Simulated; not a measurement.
# Cs2AgBiBr6: strain along the normal

Cs2AgBiBr6 (Fm-3m, 37.815 Å³/atom and stress up to 0.01 GPa in the relaxed cell) under an equal strain ε in the (111) plane with the normal axis free, as in a coherent film. PBE in a plane-wave DFT program (PAW, default set), 420 eV, 5×5×5 Γ-centred mesh, Fermi-Dirac smearing 0.05 eV; ions are relaxed, or left where forces stay under 0.02 eV/Å, within the symmetry of each cell. Against the start cell, which lies near the measured one, the relaxed cell differs by 6.7 % in volume; the values below rest on it.

Here s stands for strain and y for normal strain.

| strain (%) | normal strain (%) |
|---|---|
| -2.50 | ? |
| -1.25 | 1.38 |
| -0.63 | 0.68 |
| 0.00 | 0.00 |
| 0.63 | -0.73 |
| 1.25 | -1.39 |

The 5 complete rows are fitted with a straight line, y against s. Means: s 0, y -0.012. About the means, the sum of products is -4.3508 and the sum of squares of s is 3.9188; the slope is their ratio. Least squares gives y = -0.012 - 1.1102·s. Residuals (row less fit): 0.004, -0.007, 0.012, -0.019, 0.010; standard error 0.015 (degrees of freedom: 3). The slope, -1.110 ± 0.007, is the elastic response of the normal axis.

Question: Estimate the missing y (s = -2.50); what did the run itself give?

Answer: y = -0.012 - 1.1102 × (-2.50) = 2.764%. The calculation gives 2.82%, 0.056% above the prediction (1.3 % of the range of y with this row filled in). The row lies outside the fitted rows, so this is an extrapolation. From the scatter of the fitted rows alone, a prediction at this place has a standard error of 0.025%, so the miss is 2.2 times that.

A polynomial of degree 2 through the 8 other runs of the series gives 2.84 there, much nearer the run's 2.82 than the straight line comes, so a slight curvature accounts for most of the miss. The primitive cell can neither tilt nor turn polar against its symmetry, as such crystals can under strain. The start is a measured cell from the literature; how it stands against other phases or cation orders wasn't checked. Spin-orbit coupling is left out, which can shift these values for the heavy elements here. Rows are the converged runs of the series near zero and its far end; series whose fitted rows scatter by over a few per cent of the range, as at a crossing or softening among them, aren't shown in this form, nor equations of state whose B0' disagrees with the runs' pressures. Most that stay on the fit to the last digits aren't either.
